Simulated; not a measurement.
Worked example: self-consistent single point of LiTaO₃ (R3c, 10 atoms in the cell) in the unnamed code

Computed with PBEsol, PAW files made with PBE (plane waves; the unnamed code).

Input as run:

Unnamed-code input:
```yaml
# LiTaO3
crystal:
  lattice:
    - [2.506143, 1.446922, 4.496284]
    - [-2.506143, 1.446922, 4.496284]
    - [0.000000, -2.893844, 4.496284]
  atoms:
    - { symbol: Li, position_ang: [0.000000, -0.000000, 9.668539] }
    - { symbol: Li, position_ang: [-0.000000, -0.000000, 2.924113] }
    - { symbol: Ta, position_ang: [0.000000, -0.000000, 0.007324] }
    - { symbol: Ta, position_ang: [-0.000000, 0.000000, 6.751750] }
    - { symbol: O, position_ang: [0.976995, 1.294532, 5.820395] }
    - { symbol: O, position_ang: [-1.609595, 0.198836, 5.820395] }
    - { symbol: O, position_ang: [0.632601, -1.493368, 5.820395] }
    - { symbol: O, position_ang: [-0.632601, 1.400476, 8.068537] }
    - { symbol: O, position_ang: [1.529148, -0.152390, 8.068537] }
    - { symbol: O, position_ang: [-0.896548, -1.248086, 8.068537] }
kpoints:
  mp_grid: { grid: [4, 4, 4] }
hamiltonian:
  xc: pbesol
  pseudopotentials: { paw: { folder: ./paw }, kind: paw }
scf:
  occupations: { method: fixed }
output:
  forces: true
  eigenvalues: true
  stress: true
```

The program printed (abridged):

```
WARN basis.ecutwfc = 420 eV, the default
WARN dft: RAYON_NUM_THREADS=1 ignored (pool sized by the plan → 1); use --threads N
Pseudopotentials: kind: paw
Pseudopotential: Li, paw, valence charge 3
Pseudopotential: Ta, paw, valence charge 13
Pseudopotential: O, paw, valence charge 6
Crystal: 10 atoms, lattice volume = 97.826 Å³
Basis set: ecut = 420 eV, 1911 PW (Γ), exchange–correlation on 72×72×72 points (8 copies of the dense FFT grid, shifted against one another)
Bands: 44, of which v1, the nominal top of the filled ones, is band 34 counted from 1 (33 counted from 0)
Symmetry: 6 space group operations
Space group: R3c (ITA 161), of the structure as read, at distance tolerance 4.6e-5 Å
k-points: 13 of 64 (time reversal used)
PAW frozen core: Ta, regenerated for the run's functional, and the local potential with it
PAW frozen core: O, regenerated for the run's functional, and the local potential with it
Initial density: superposition of atomic densities (chi_scale 0.1, normalization cell, long waves kept (reshape's long-wave potential 0.00 eV rms))
Initial wavefunctions: pseudopotential atomic-orbital guess
Eigensolver: davidson
Functional: x = pbesol(κ = 0.804, μ = 0.12345679012345678), c = pbesol(β = 0.046)
SCF iter   1: F=—  HF=-23398.539208 eV  |F-HF|=—  |Δ(HF+E_count)|=         —  Δρ=7.01e-2  dr2=3.70e0  ethr=3.10e-3  ⟨swp⟩=4.0  Hψ=2052  notcnv=0  defer=63
all-band conjugate gradients solve this SCF's bands
preconditioner: auto → Resta (q_TF=auto, 2.568 Å⁻¹)
SCF iter   2: F=—  HF=-23397.980243 eV  |F-HF|=—  |Δ(HF+E_count)|=   5.59e-1  Δρ=3.52e-2  dr2=7.38e-1  ethr=3.10e-3  ⟨swp⟩=2.3  Hψ=948  notcnv=0  defer=93
SCF iter   3: F=—  HF=-23397.910848 eV  |F-HF|=—  |Δ(HF+E_count)|=   6.94e-2  Δρ=1.44e-2  dr2=1.98e-1  ethr=1.09e-3  ⟨swp⟩=2.0  Hψ=778  notcnv=0  defer=103
SCF iter   4: F=—  HF=-23397.894941 eV  |F-HF|=—  |Δ(HF+E_count)|=   1.59e-2  Δρ=3.13e-3  dr2=8.12e-3  ethr=2.91e-4  ⟨swp⟩=2.0  Hψ=851  notcnv=0  defer=104
SCF iter   5: F=—  HF=-23397.898589 eV  |F-HF|=—  |Δ(HF+E_count)|=   3.65e-3  Δρ=5.21e-4  dr2=3.73e-4  ethr=1.19e-5  ⟨swp⟩=2.0  Hψ=786  notcnv=0  defer=104
SCF iter   6: F=—  HF=-23397.898805 eV  |F-HF|=—  |Δ(HF+E_count)|=   2.16e-4  Δρ=1.21e-4  dr2=1.57e-5  ethr=5.48e-7  ⟨swp⟩=2.0  Hψ=923  notcnv=0  defer=86
SCF iter   7: F=—  HF=-23397.898804 eV  |F-HF|=—  |Δ(HF+E_count)|=   6.87e-7  Δρ=2.75e-5  dr2=7.27e-7  ethr=2.31e-8  ⟨swp⟩=2.6  Hψ=1005  notcnv=0  defer=52
SCF iter   8: F=-23397.898805 eV  HF=-23397.898805 eV  |F-HF|=2.46e-8  |Δ(HF+E_count)|=   7.20e-7  Δρ=5.98e-6  dr2=3.36e-8  ethr=1.47e-10  ⟨swp⟩=12.3  Hψ=2825  notcnv=0
SCF 1 converged in 8 iterations: F = -23397.898805 eV  dr2 = 3.36e-8
SCF converged after 8 iterations
Free energy (F): -23397.898805 eV
Harris-Foulkes:  -23397.898805 eV  (|F-HF|=2.46e-8)
Internal energy: -23397.898805 eV  (E = F + TS)
E sigma→0 (E₀):  -23397.898805 eV
Fermi energy:    8.478665 eV
--- Per-component energies (eV) ---
  E_band       = -530.289346
  E_kinetic    = 1835.404449
  E_local      = -3817.055594  (includes V_loc(G=0)·N_el)
  E_nonlocal   = 266.646148
  E_hartree    = 1364.729855
  E_xc         = -1082.029817
  E_vxc        = -1037.440202  (∫ρ·V_xc dr)
  E_paw        = -17353.855035  (= ΣΔE_a)
  E_vpaw       = -507.308315  (= ΣTr[D̂ρ^β])
  E_aug_tail   = 0.005432  (compensation charges beyond the density's cutoff)
  E_ewald      = -4612.383396
  E_core_change = 0.639153  (= ΣΔE_core)
  E_smearing   = -0.000000  (= −TS)
  E_closure    = -0.000000  (closes the sum)
  Σ components = -23397.898805   (vs F -23397.898805, Δ=0.00e0)
--- Forces (eV/Å), atoms counted from 1 ---
  atom   1  Li    -0.00000000    -0.00000000    -0.00130161
  atom   2  Li     0.00000000    -0.00000000    -0.00130161
  atom   3  Ta    -0.00000000     0.00000000     0.45458292
  atom   4  Ta     0.00000000    -0.00000000     0.45458292
  atom   5  O      0.12222825     0.81001260    -0.15109841
  atom   6  O     -0.76260561    -0.29915353    -0.15109841
  atom   7  O      0.64037737    -0.51085907    -0.15109841
  atom   8  O     -0.64037737    -0.51085907    -0.15109841
  atom   9  O     -0.12222825     0.81001260    -0.15109841
  atom  10  O      0.76260561    -0.29915353    -0.15109841
  max |Σ_I F_I| component: 2.78e-5 eV/Å
--- Stress (GPa, compression-positive) ---
       18.371210       0.000000       0.000000
        0.000000      18.371210      -0.000000
        0.000000      -0.000000      16.742589
  P = ⅓ Tr σ = 17.8283 GPa (178.283 kbar)
  The stress holds the Pulay correction. Without it, at fixed plane waves, as pw.x and ABINIT print it: P = 17.3712 GPa
--- Band table (eV; the first three rows and the last of 13) ---
  k-point 0: bands = ["-57.8858", "-57.8793", "-33.2290", "-33.2243", "-24.7325", "-24.7325", "-24.6958", "-24.5729", "-24.5729", "-24.5046", "-9.1222", "-8.1456", "-8.1456", "-6.8977", "-6.6927", "-6.6927", "3.4769", "3.4936", "3.4936", "3.8160", [...]
  k-point 1: bands = ["-57.8848", "-57.8803", "-33.2284", "-33.2250", "-24.7126", "-24.7102", "-24.6675", "-24.5990", "-24.5974", "-24.5327", "-8.8137", "-7.9787", "-7.9691", "-7.1571", "-7.0159", "-6.9461", "3.5703", "3.7394", "3.9840", "4.1014", [...]
  k-point 2: bands = ["-57.8825", "-57.8825", "-33.2268", "-33.2268", "-24.6588", "-24.6588", "-24.6548", "-24.6548", "-24.6002", "-24.6002", "-8.0386", "-8.0386", "-7.5509", "-7.5509", "-7.4408", "-7.4408", "4.1566", "4.1566", "4.4191", "4.4191", [...]
  k-point 12: bands = ["-57.8826", "-57.8826", "-33.2267", "-33.2267", "-24.6541", "-24.6541", "-24.6541", "-24.6541", "-24.6033", "-24.6033", "-8.1106", "-8.1106", "-7.4722", "-7.4722", "-7.4722", "-7.4722", "4.6112", "4.6112", "4.6112", "4.6112", [...]
```

The run converged in 8 iterations.

The starting cell comes from a database of computed structures (which also holds hypothetical and non-ambient phases and stackings), without a prior relaxation at this level. Its lattice was rescaled by a random factor within 2.5 % of one. Spin-orbit coupling is off. With a pressure of about 18 GPa the cell is away from its equilibrium volume at this level. The unnamed code's pressure includes its estimate of the finite-basis (Pulay) stress.
